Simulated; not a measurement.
The starting structures come from a database of crystals and need not be the phases stable at ambient conditions.

Data:

```
Fe2Si
1.0
    3.89994     0.00000     0.00000
   -1.94997     3.37745     0.00000
    0.00000     0.00000     4.81744
Fe Si
4 2
Direct
  0.33333   0.66667   0.67907
  0.66667   0.33333   0.32093
  0.00000   0.00000   0.50000
  0.00000   0.00000   0.00000
  0.66667   0.33333   0.81882
  0.33333   0.66667   0.18118
```

The cell is taken as given; by PBEsol it stands under a pressure of -4.0 GPa.

Signs of the converged moments (0: under 0.4 μB), in the order of the atoms: + + + 0 0 0.

The reference state is collinear and ferromagnetic. It isn't the magnetic ground state: some rotations of the moments lower the energy. The fourth Fe was started antiparallel and kept only a small parallel moment, so it is left out of the couplings. Couplings at constrained moments on a 12×12×8 mesh. Fermi-Dirac width 0.1 eV. Tables hold the largest couplings alone.

J is given for unit vectors with both (i,j) and (j,i) in the sum; positive is ferromagnetic.

**Question.** Compute, with PBEsol, the site moments and the largest exchange couplings.

**Answer.** Moments (μB, in spheres of 0.41 times each site's shortest bond): Fe1 0.72, Fe2 0.72, Fe3 2.52.

```
site  partner  distance (Å)  neighbours  J (meV)
----  -------  ------------  ----------  -------
Fe1       Fe3          2.41           3     20.7
Fe2       Fe3          2.41           3     20.7
Fe1       Fe2          2.84           3    -1.28
Fe1       Fe1          3.90           6    -1.12
Fe2       Fe2          3.90           6    -1.12
Fe3       Fe3          3.90           6    -2.22
Fe1       Fe3          4.59           3     1.26
Fe2       Fe3          4.59           3     1.26
Fe3       Fe3          4.82           2     0.85
Fe1       Fe2          5.46           3    -0.82
```
